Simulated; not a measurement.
Response to strain in CsPbCl3

The reference is CsPbCl$_{3}$ in the cubic perovskite structure (space group Pm-3m, No. 221; a = 5.736 Å). Axes: x, y, z lie along the cube axes.

Strains are applied to the cell and any free atomic positions relax; under biaxial strain the out-of-plane vector relaxes too.

Computed with PBE, PAW, 420 eV (no SOC).

| biaxial strain, plane normal [111], relaxed out of plane (%) | out-of-plane strain (%) |
|---|---|
| 0 | 0.00 |
| 0.5 | ? |
| 1 | -1.27 |
| 1.5 | -1.89 |
| 2 | -2.50 |
| 2.5 | -3.07 |

Problem. Fit ε⊥ = −νε + γε² (strains in %) to the rows shown and predict the withheld row.

Solution. Least squares on the printed values gives ν = 1.31 (the biaxial Poisson response) and γ = 0.030 (largest residual 0.01 %); this predicts -0.65 %, and the run gives -0.64 %, in agreement.

Stability against distortions was not tested. Many cubic perovskites are stable only at high temperature; tilts and polar distortions were not tested. This is not the structure that CsPbCl3 has at room temperature and ambient pressure.
